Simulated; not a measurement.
A bare Na wire along [100], 21 atoms a period, stretched and compressed along its axis from its relaxed period of 3.963 Å, atoms relaxed at -3, +3 and +6 %. At ±1.5 % the atoms kept the unstrained wire's cross-section, since the forces on them were already small, so these two rows lack the sideways relaxation of the others and their energies are somewhat too high and their axial forces too large in size. This is one reason why the force doesn't grow evenly from row to row. Subbands that cross the Fermi level as the wire is strained, and the k-mesh, whose convergence wasn't tested, may add to the unevenness, also among the relaxed rows.

The numbers are results of PBE (plane waves to 420 eV, PAW), not measurements. Mesh 1×1×16. No spin polarisation. Periodic along z alone, with about 11 Å of vacuum beside it. An idealised model, cut from the bulk lattice. Only distortions within the start's symmetry and period were free. Buckling under compression is shut out by symmetry and the short period. Energies are free energies at a Fermi–Dirac width of 0.05 eV, from the unstrained cell.

| strain (%) | energy (meV a period) | axial force (nN) |
|---|---|---|
| -3.0 | … | … |
| -1.5 | +6 | -0.35 |
| 0.0 | 0 | +0.01 |
| +1.5 | +7 | +0.39 |
| +3.0 | +24 | +0.63 |
| +6.0 | … | … |

Q: What belongs in the gaps?

A: 
- -3.0, energy (meV a period): +11
- -3.0, axial force (nN): -0.37
- +6.0, energy (meV a period): +84
- +6.0, axial force (nN): +0.85
